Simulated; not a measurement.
```xyz
17
Lattice="3.2163 0.0001 -0.0741 0.0007 3.2167 -0.0448 0.5136 -0.6390 22.2564" Properties=species:S:1:pos:R:3 pbc="T T T"
B      3.1004    -0.1534     4.1471
B      1.4403     1.4237     1.8867
B      3.2049    -0.0868     8.6885
B      1.5448     1.4860     6.4335
B      1.6501     1.5755    11.0105
P      3.0746     1.4393     2.9851
P      1.4137    -0.2003     0.7707
P      3.1791     1.5073     7.5316
P      1.5183    -0.1378     5.3180
P      3.2859     2.1483    12.1517
P      1.6231    -0.0533     9.8689
Mo     0.1339     2.2698    14.9856
Mo     1.7044     0.6654    13.3436
Mo     3.4220     2.3329    17.9621
Mo     1.7784     0.6893    16.5081
Mo     3.4922     2.3486    21.0420
Mo     1.8503     0.7322    19.6415
```

The first 11 atoms are the substrate (BP-zb), the rest the film (Mo).

Level of theory: PBE (plane waves to 420 eV, PAW). Spin–orbit coupling is left out; the runs are not spin-polarised; PBE gaps are too small against experiment. Its k-point mesh 10×10×1, Fermi–Dirac width 0.05 eV.

Task: Describe the bonding at the interfaces and give the barriers.

Result: A periodic stack without vacuum, bcc Mo (0 0 1) on zinc-blende BP (0 0 1) (film strained to the substrate, started from cuts of the bulks and a machine-learned relaxation): substrate slab B5P6, film Mo6, surface cells [[1, 0], [1, 1]] and [[0, 1], [-1, 0]], film strained by +1.8 and +1.8 %, outermost planes P/P and Mo/Mo as cut, which need not be the usual terminations and can put a slab off its formula.
- interface area = 10.3 Å²
- period = 22.25 Å
- gaps between the outermost planes at the two interfaces = 1.13 and 1.90 Å
- Mo–P contacts across the interfaces within 1.22 times the sum of covalent radii = 7, mean 2.56 Å
- B–Mo contacts across the interfaces within 1.22 times the sum of covalent radii = 1, mean 2.50 Å
- hole barrier (PBE, at the middle of a substrate layer that carries a field) = 0.32 eV
- electron barrier (PBE, at the middle of a substrate layer that carries a field) = 0.93 eV
- slope of the mean potential energy in the substrate = -7.5 MV/cm × e
